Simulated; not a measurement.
Base system: SiO₂ (space group P3_221, No. 154; a = 5.0221 Å, c = 5.5103 Å). Axes: x lies along a and z along c of the hexagonal cell.

Level of theory: PBE (plane waves to 420 eV, PAW, no SOC).

Before the change:

```
Property                Value
-------------  --------------
Electron mass  0.51 mₑ (at Γ)
Pressure             0.00 GPa
```

It is then changed as follows: uniaxial strain ε_xx = −0.75 %, all other strain components held at zero, atoms relaxed at fixed cell.

Task: What does the calculation give for the electron mass and pressure after the change?

Result: The electron mass goes from 0.51 mₑ (at Γ) to 0.50 mₑ (at Γ); the pressure (mean of the normal stresses, compression positive) goes from zero to 0.23 GPa.

The levels and masses belong to the bands next to the band gap. Masses are band curvatures over ±0.01 Å⁻¹ around the edge. Whether these cells are dynamically stable was not tested.

The program is a code for electronic structure.
